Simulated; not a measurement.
## Ir, response to strain

The reference is Ir in the fcc (Cu type) structure (space group Fm-3m, No. 225; a = 3.8716 Å; relaxed with 0.1 eV smearing). Axes: x, y, z lie along the cube axes.

Strains are applied to the cell and any free atomic positions relax.

The values are results of plane-wave PAW DFT at the PBE level (unnamed code 420 eV), no spin-orbit coupling, not measurements.

Notes on the quantities. pressure: mean of the normal stresses, compression positive; energy relative to the base: free energy F.

| case | pressure | energy relative to the base | shortest interatomic distance |
|---|---|---|---|
| base | 0.0 GPa | 0 meV/atom | 5.173 bohr |
| uniaxial strain ε_zz = −3.00 % | 11.6 GPa | +25 meV/atom | … |
| uniaxial strain ε_zz = −2.50 % | 9.5 GPa | +17 meV/atom | 5.109 bohr |
| uniaxial strain ε_zz = −2.00 % | 7.5 GPa | … | 5.122 bohr |
| uniaxial strain ε_zz = −1.50 % | 5.5 GPa | +6.1 meV/atom | … |
| uniaxial strain ε_zz = −0.50 % | 1.8 GPa | +0.7 meV/atom | 5.160 bohr |
| uniaxial strain ε_zz = +1.00 % | -3.3 GPa | +2.6 meV/atom | 5.173 bohr |
| uniaxial strain ε_zz = +1.50 % | -4.9 GPa | +5.7 meV/atom | 5.173 bohr |
| uniaxial strain ε_zz = +2.00 % | -6.4 GPa | +10 meV/atom | 5.173 bohr |
| uniaxial strain ε_zz = +3.00 % | -9.3 GPa | +22 meV/atom | 5.173 bohr |

### Question
Some entries are withheld; estimate them.

### Answer

- uniaxial strain ε_zz = −3.00 %, shortest interatomic distance: 5.096 bohr
- uniaxial strain ε_zz = −2.00 %, energy relative to the base: +11 meV/atom
- uniaxial strain ε_zz = −1.50 %, shortest interatomic distance: 5.135 bohr

Stability against distortions was not tested. All final runs are without spin polarisation.
